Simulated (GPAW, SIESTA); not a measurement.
A GPAW input for a self-consistent single point of Ti (P1, 3 atoms in the cell) (DFT PBEsol, plane waves, GPAW PAW datasets PBEsol (made by gpaw-setup)):

```python
from ase import Atoms
from ase.units import GPa
from gpaw import GPAW, PW, FermiDirac

atoms = Atoms(['Ti', 'Ti', 'Ti'],
              cell=[[4.567370, 0.000000, 0.000000],
                    [-2.283685, 3.955458, 0.000000],
                    [0.000000, 0.000000, 2.826240]],
              positions=[[-0.011067, 0.033329, 0.075308],
                         [-0.027929, 2.577653, 1.397005],
                         [2.322681, 1.344476, 1.353927]],
              pbc=True)

calc = GPAW(mode=PW(850),
            xc='PBEsol',
            kpts=(5, 5, 7),
            occupations=FermiDirac(0.136),
            nbands=-11,
            convergence={'density': 1e-05},
            symmetry={'symmorphic': False, 'tolerance': 0.0005},
            maxiter=120)

atoms.calc = calc

energy = atoms.get_potential_energy()
print('Energy (eV):', round(energy, 6))
forces = atoms.get_forces()
print('Forces (eV/Ang):')
print(forces.round(5))
stress = atoms.get_stress()
print('Stress (GPa, Voigt):', (stress / GPa).round(4))
```

Q: Give the SIESTA input for the same structure, mesh, smearing and functional.

A: One input that does it (others would too):

```
# files in the folder: Ti.psml (PseudoDojo PBEsol standard)
SystemName  Ti
SystemLabel ti

NumberOfAtoms                3
NumberOfSpecies              1
%block ChemicalSpeciesLabel
  1 22 Ti
%endblock ChemicalSpeciesLabel
LatticeConstant              1.0 Ang
%block LatticeVectors
     4.567370000    0.000000000    0.000000000
    -2.283685000    3.955458000    0.000000000
     0.000000000    0.000000000    2.826240000
%endblock LatticeVectors
AtomicCoordinatesFormat      ScaledCartesian
%block AtomicCoordinatesAndAtomicSpecies
    -0.011066738    0.033328689    0.075307991  1
    -0.027929468    2.577653315    1.397004780  1
     2.322681205    1.344475996    1.353927229  1
%endblock AtomicCoordinatesAndAtomicSpecies

XC.functional                GGA
XC.authors                   PBEsol
PAO.BasisSize                TZP
PAO.EnergyShift              0.005 Ry
MeshCutoff                   350 Ry
%block kgrid.MonkhorstPack
    5   0   0  0.0
    0   5   0  0.0
    0   0   7  0.0
%endblock kgrid.MonkhorstPack
OccupationFunction           FD
ElectronicTemperature        0.136 eV

MaxSCFIterations             150
SCF.Mixer.Method             Pulay
SCF.Mixer.Weight             0.1
SCF.Mixer.History            8
SCF.DM.Tolerance             1.0E-04
Diag.ParallelOverK           true
WriteForces                  true
Charge.Mulliken              end
```

Basis, cutoffs, solver keys and any potentials are the target program's own. This input uses DFT, GGA PBEsol, numerical atomic orbitals TZP, PseudoDojo PBEsol standard norm-conserving potentials (rewritten from UPF to PSML).

The starting cell comes from a database of computed structures (which also holds hypothetical and non-ambient phases and stackings), without a prior relaxation at this level. Its atoms were displaced at random from the sites of space group no. 191.
